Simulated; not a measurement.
The starting structures come from a database of crystals and need not be the phases stable at ambient conditions.

The first run of each system starts from parallel moments on all its atoms from V to Ni; any other order comes from its own run or couplings.

```yaml
crystal:
  lattice:
    - [2.95072, 0.00000, 0.00000]
    - [0.00000, 2.95072, 0.00000]
    - [0.00000, 0.00000, 3.45371]
  atoms:
    - { symbol: Mn, position: [0.00000, 0.00000, 0.00000] }
    - { symbol: Pt, position: [0.50000, 0.50000, 0.50000] }
```

Space group of this cell: P4/mmm. The cell is taken as given; by PBEsol its mean pressure is -7.0 GPa.

Signs of the converged moments (0: under 0.4 μB), in the order of the atoms: + +. Real MnPt is an antiferromagnet; with one Mn atom, this cell can only hold the Mn moments parallel, so all values here are for a hypothetical ferromagnetic state.

All runs by the program, plane waves and fully relativistic PAW; the base is PBEsol with self-consistent spin-orbit coupling. Axes are those of the conventional cell.

| run | moment of the collinear pre-run (μB a cell) | E(a) − E(c) (meV a cell) | E(a+b) − E(c) (meV a cell) |
|---|---|---|---|
| base | 4.39 | 1.7 | 1.7 |
| LDA in place of PBEsol | 4.34 | ? | ? |
| PBE in place of PBEsol | 4.39 | 1.6 | 1.6 |
| c shortened by 3 % at fixed volume | 4.40 | 0.20 | 0.17 |
| c stretched by 3 % at fixed volume | 4.35 | ? | ? |

What belongs in the gaps?


- c stretched by 3 % at fixed volume, E(a) − E(c) (meV a cell): 3.3
- c stretched by 3 % at fixed volume, E(a+b) − E(c) (meV a cell): 3.2
- LDA in place of PBEsol, E(a) − E(c) (meV a cell): 2.1
- LDA in place of PBEsol, E(a+b) − E(c) (meV a cell): 2.1
